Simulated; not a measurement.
# CdF2, response to strain

The parent structure is CdF₂ in the fluorite structure (space group Fm-3m, No. 225; a = 5.481 Å). Axes: x, y, z lie along the cube axes.

Strains are applied to the cell and any free atomic positions relax.

All numbers come from PBE, spin-orbit coupling left out.

Notes on the quantities. energy relative to the base: free energy F.

| case | volume per atom | gap character | band gap | energy relative to the base |
|---|---|---|---|---|
| base | 13.73 Å³ | – | 2.92 eV | 0 meV/atom |
| uniaxial strain ε_zz = −3.00 % | 13.31 Å³ | indirect, X–R (86 % along) → Γ | 2.99 eV | +6.6 meV/atom |
| uniaxial strain ε_zz = −2.50 % | 13.38 Å³ | indirect, R → Γ | 2.98 eV | +4.6 meV/atom |
| uniaxial strain ε_zz = −2.00 % | 13.45 Å³ | indirect, R → Γ | 2.97 eV | +2.9 meV/atom |
| uniaxial strain ε_zz = −1.50 % | 13.52 Å³ | indirect, R → Γ | 2.96 eV | +1.6 meV/atom |
| uniaxial strain ε_zz = +0.50 % | 13.79 Å³ | indirect, P → Γ | 2.89 eV | +0.2 meV/atom |
| uniaxial strain ε_zz = +1.00 % | 13.86 Å³ | indirect, P → Γ | 2.87 eV | +0.7 meV/atom |
| uniaxial strain ε_zz = +1.50 % | 13.93 Å³ | indirect, P → Γ | 2.85 eV | +1.6 meV/atom |
| uniaxial strain ε_zz = +2.00 % | 14.00 Å³ | indirect, P → Γ | 2.82 eV | +2.7 meV/atom |
| uniaxial strain ε_zz = +2.50 % | 14.07 Å³ | indirect, P → Γ | 2.80 eV | +4.2 meV/atom |

Stability against distortions was not tested. k-point labels follow each cell's own Brillouin zone.
